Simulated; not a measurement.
Structures of equal composition on the (100) surface of rock-salt TiC: Zr on all Ti sites of the second plane; Zr on all Ti sites of the top plane. The slabs share one bottom face, and each structure is named by its start. These are constructed structures in small cells; real faces may alloy, dewet or reconstruct in larger ones, and not all known structures of the face are among them. Slabs of about 10 Å with all that they carry, Fermi-Dirac smearing of 0.1 eV. Bottom of the slabs: a bare face, its two planes held. Relaxed from the named starts with such symmetry as they have, on meshes of like density; energies extrapolated to zero smearing; no spin-orbit coupling, no U. Spin-polarised runs, if any, are marked in brackets, and their order is one that fits the cell; the others ran without spin.

Host crystal: rock-salt TiC, a metal or without a clear band gap (PBE).

These are r2SCAN, at the PBE geometry (plane waves to 500 eV, PAW) values and carry that method's errors.

**Question.** Order them by energy per 1x1 cell (lowest first) at the level r2SCAN, at the PBE geometry.

**Answer.** Zr on all Ti sites of the top plane (0.000 eV), Zr on all Ti sites of the second plane (0.320 eV)
